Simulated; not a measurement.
Gap of wurtzite InP, (11-20) cell, strained to ZnSe (InP held in this type, which need not be the stable form; held in plane at the lattice of ZnSe), on one geometry relaxed at PBE.

Levels used, each named beside its values: r2SCAN (plane waves to 500 eV, PAW); HSE06 (plane waves to 420 eV, PAW). Geometries and values that name no level are of the first. Scalar-relativistic, without spin–orbit coupling. Its k-point mesh 5×5×7, Fermi–Dirac width 0.01 eV. HSE06 ran on meshes of its own (3×3×5); its edges and gaps are taken over the mesh and over extra points off it, mostly where PBE has its edges.

```json
[
 {"level": "r2SCAN", "gap (eV)": "?"},
 {"level": "HSE06", "gap (eV)": "1.42"}
]
```

Problem. Fill in the missing entries.

Solution. 
- r2SCAN, gap (eV): 1.07
